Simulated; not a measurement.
The parent structure is PbTiO3 in the cubic perovskite structure (space group Pm-3m, No. 221; a = 3.967 Å).

Level of theory: PBE, no spin-orbit coupling, earlier PAW set.

Before the change:

| Item | Value |
|---|---|
| Gap character | indirect, X → Γ |
| Band gap | 1.66 eV |
| Shortest interatomic distance | 1.983 Å |

The change: a negative pressure, −2 GPa.

Estimate the effect on the gap character.

The gap character remains indirect, X → Γ.

Predict the new band gap.

The band gap grows by 0.01 eV to 1.67 eV.

How does this affect the shortest interatomic distance?

The shortest interatomic distance rises by 0.008 Å (1.983 Å → 1.991 Å).

Spin-orbit coupling, missing from the scalar runs, can matter with Pb. Load acts through the strain it causes; cell and atoms are relaxed under it. Stability against distortions was not tested. All final runs are without spin polarisation. Many cubic perovskites are stable only at high temperature; tilts and polar distortions were not tested. This is not the structure that PbTiO3 has at room temperature and ambient pressure.
